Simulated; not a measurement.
Band offsets of AgBr against AgCl

Offsets in eV, AgBr less AgCl, by the potential line-up in superlattices of n layers of AgCl and m of AgBr; lattices are PBE's; HSE06 edges stand on the PBE line-up; where a layer carries a field, the mean of both interfaces. Materials are held in the type named, stable or not.

Methods: PBE (plane waves to 420 eV, PAW); HSE06 (plane waves to 420 eV, PAW). Geometries and values that name no level are of the first. No spin–orbit coupling; PBE gaps are too small against experiment. HSE06 ran on meshes of its own (5×5×4, 5×4×5); its edges and gaps are taken over the mesh and over extra points off it, mostly where PBE has its edges.

| type and plane | in-plane lattice | n/m | interfaces | ΔEv PBE | ΔEc PBE | ΔEv HSE06 | ΔEc HSE06 |
|---|---|---|---|---|---|---|---|
| (1) rock salt (001) | AgBr | 6/6 | plain | -0.22 | -0.29 | -0.14 | -0.33 |
| (2) rock salt (001) | AgCl | 6/6 | plain | +0.30 | -0.21 | +0.45 | -0.24 |
| (3) rock salt (110) | AgBr | 7/7 | plain | -0.01 | -0.03 | +0.08 | -0.07 |
| (4) rock salt (110) | AgCl | 7/7 | plain | +0.29 | [?] | +0.44 | [?] |

Q: What belongs in the gaps?

A: 
- (4) rock salt (110), ΔEc PBE: -0.12
- (4) rock salt (110), ΔEc HSE06: -0.16
